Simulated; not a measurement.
**Response to strain in GeO2**

The reference is GeO₂ in the rutile structure (space group P4_2/mnm, No. 136; a = 4.412 Å, c = 2.871 Å). Axes: x, y, z lie along a, b, c of the conventional cell.

Strains are applied to the cell and any free atomic positions relax; under biaxial strain the out-of-plane vector relaxes too.

Computed with Kohn–Sham DFT with the r2SCAN functional, run with PAW and 500 eV plane waves, no spin-orbit coupling, earlier PAW set.

Notes on the quantities. pressure: mean of the normal stresses, compression positive.

```tsv
change	band gap	electron mass	pressure
base	2.49 eV	0.23 mₑ along c, 0.28 mₑ across (at Γ)	0.0 kbar
biaxial strain −0.81 %, plane normal [001], relaxed out of plane	2.58 eV	0.23 mₑ out of plane, 0.28 mₑ in plane (at Γ)	22.7 kbar
biaxial strain −0.37 %, plane normal [001], relaxed out of plane	2.53 eV	0.23 mₑ out of plane, 0.28 mₑ in plane (at Γ)	10.1 kbar
uniaxial strain ε_xx = +2.49 %	2.25 eV	0.26 mₑ along x, 0.28 mₑ along y, 0.22 mₑ along z (at Γ)	-52.9 kbar
uniaxial strain ε_yy = −0.91 %	2.60 eV	0.23 mₑ along z, 0.29 mₑ across (at Γ)	21.6 kbar
uniaxial strain ε_zz = −2.95 %	3.06 eV	0.25 mₑ along z, 0.32 mₑ across (at Γ)	101.7 kbar
tensor shear ε_xy = −0.96 %	2.49 eV	0.23 mₑ along z, 0.28 mₑ across (at Γ)	1.2 kbar
```

Masses are band curvatures over ±0.01 Å⁻¹ around the edge. No phonon test of stability was made.
